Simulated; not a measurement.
The reference is CsGeI₃ (space group R3m, No. 160; a = 8.4467 Å, c = 10.8444 Å (hexagonal axes)).

Levels (PAW): r2SCAN (500 eV, spin-orbit coupling left out); HSE06 (420 eV, spin-orbit coupling left out).

Its gap is 1.16 eV with r2SCAN and 1.44 eV with HSE06.

Perturbation: every Ge is replaced by Si; the structure is relaxed again.

With r2SCAN the gap becomes 0.73 eV.

Q: If the HSE06 correction stayed the same, what would the HSE06 gap be, and what does the HSE06 run give?

A: A rigid correction of +0.28 eV gives 1.01 eV. The HSE06 run gives 1.06 eV, so the correction itself changes by +0.05 eV.

Single points use the geometry relaxed with r2SCAN. HSE06 gaps are upper bounds (no full band path). With I present, leaving out spin-orbit coupling can change the band edges. Stability against distortions was not tested. For CsSiI3 in this form, whether it has been made was not checked. The base started in Cm and relaxed to R3m at this level.
